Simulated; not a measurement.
**Surface energy of the Al(110) slab, the mean of its two faces: levels of theory**

Subject: the surface energy of the Al(110) slab, the mean of its two faces. Reaction: 15 Al (fcc) → cell A.

A: a slab of Al (fcc, Fm-3m) cut along (110), 15 atoms, rectangular cell of 4.04 × 2.86 Å (11.5 Å²), symmetry Pmmm within 0.02 Å, 19.8 Å thick under 16 Å of vacuum, in-plane vectors held at the crystal's; planes from bottom to top: Al × 15; all atoms within 0.5 Å of the crystal's sites, in a cell too small to show a reconstruction; spin state with PBE: run without spin.

Method: PAW, neutral cells at 0 K with nuclei at rest, on structures from PBE. The program runs with its PAW set soft_1. Other levels take these structures. The lattices are those relaxed with PBE, so at other levels the solids can be strained, which adds to the spread. A dispersion term (D3(BJ), or D4 for r2SCAN) was computed beside these levels and is taken off wherever the name lacks it. Space groups of crystals are read within 0.01 Å.

| Functional | value (J/m²) |
|---|---|
| PBE | 1.00 |
| PBE+D3(BJ) | … |
| LDA | 1.16 |
| PBEsol | 1.15 |
| RPBE | 0.91 |
| r2SCAN+D4 | 1.26 |

Fill in the missing entries.


- PBE+D3(BJ), value (J/m²): 1.38

The levels shown span 0.47 J/m², from RPBE (0.91) to PBE+D3(BJ) (1.38).

Rough cost of one single point on cell A, against PBEsol's on the same shared machine and with each level's own mesh and cutoff: r2SCAN within a factor of 2.
